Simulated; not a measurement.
Abridged output:

```
Pseudopotential: Ti, paw, valence charge 12
Pseudopotential: Sc, paw, valence charge 11
Crystal: 8 atoms, lattice volume = 150.751 Å³
Basis set: ecut = 500 eV, 3737 PW (Γ), exchange–correlation on 180×180×144 points (64 copies of the dense FFT grid, shifted against one another)
Bands: 57, of which v1, the nominal top of the filled ones, is band 47 counted from 1 (46 counted from 0)
Symmetry: 24 space group operations
k-points: 72 of 810
Functional: x = r2scan, c = r2scan; τ floored in thin density (d = 2e-4 eV/Å³)
SCF iter   1: F=—  HF=-19306.795378 eV  |F-HF|=—  |Δ(HF+E_count)|=         —  Δρ=1.58e-2  dr2=3.52e-1  dr2_τ=5.44e-2  ethr=1.77e-3  ⟨swp⟩=7.2  Hψ=17367  notcnv=0
SCF iter   2: F=—  HF=-19306.971912 eV  |F-HF|=—  |Δ(HF+E_count)|=   1.77e-1  Δρ=6.44e-3  dr2=7.00e-2  dr2_τ=4.58e-3  ethr=3.74e-4  ⟨swp⟩=3.0  Hψ=8516  notcnv=0
SCF 1 converged in 9 iterations: F = -19306.969760 eV  dr2 = 6.95e-10
SCF converged after 9 iterations
Free energy (F): -19306.969760 eV
Internal energy: -19306.910392 eV  (E = F + TS)
E sigma→0 (E₀):  -19306.940076 eV
Entropy (-TS):   -0.059369 eV (-7.421 meV/atom)
Fermi energy:    12.192506 eV
--- Forces (eV/Å), atoms counted from 1 ---
  atom   1  Ti     0.00000000    -0.00006315     0.00000000
  atom   2  Ti     0.00005469    -0.00003158     0.00000000
  atom   3  Ti     0.00005469     0.00003158     0.00000000
  atom   4  Ti     0.00000000     0.00006315     0.00000000
  atom   5  Ti    -0.00005469     0.00003158     0.00000000
  atom   6  Ti    -0.00005469    -0.00003158     0.00000000
  atom   7  Sc    -0.00000000     0.00000000     0.00000000
  atom   8  Sc     0.00000000    -0.00000000     0.00000000
--- Stress (GPa, compression-positive) ---
       -0.002042      -0.000000       0.000000
        0.000000      -0.002042       0.000000
        0.000000       0.000000      -0.003179
  P = ⅓ Tr σ = -0.0024 GPa (-0.024 kbar)
```

Question: What was computed, and what are the main results?

Answer: ScTi3, 8 atoms in the cell, with plane-wave PAW DFT at the r2SCAN level (500 eV), spin-orbit coupling left out. The last SCF converged to F = -19306.969760 eV, or -2413.3712 eV per atom, at a pressure of 0.00 GPa. The total energy compares only with runs of the same code, potentials and settings.

Stability against distortions was not tested. All final runs are without spin polarisation. The cell was made from Ti3Al by this change: Al → Sc; the result is a hypothetical phase, not in the database extracts checked.
